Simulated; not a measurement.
Softest phonon (cm⁻¹; i marks imaginary) of AgBr in the rock salt structure at the wave vectors of a 3×3×3 supercell: harmonic, and from the free-energy Hessian of the stochastic self-consistent harmonic approximation. Plane waves, PAW; each cell fixed at the static size of its functional, times the isotropic strain in length where given.  Melting and other phases are not modelled, and a real frequency shows local stability alone: a distorted phase can still lie lower.

```csv
run,V (Å³/atom),harmonic,300 K,600 K
PBEsol,22.84,27,22 ± 0.3,19 ± 0.6
PBE,24.91,24,23 ± 0.3,21 ± 0.6
```

**Question.** Read from the table: how do PBE's static volume and softest mode (harmonic and at 300 K) compare with PBEsol's?

**Answer.** PBE's static volume is +9.1 % against PBEsol's. Its softest harmonic mode is 24 against 27 cm⁻¹, and at 300 K 23 against 22 cm⁻¹. The softest mode need not be the same one in both.

The PAW data sets were generated under PBE and serve the other functionals too.
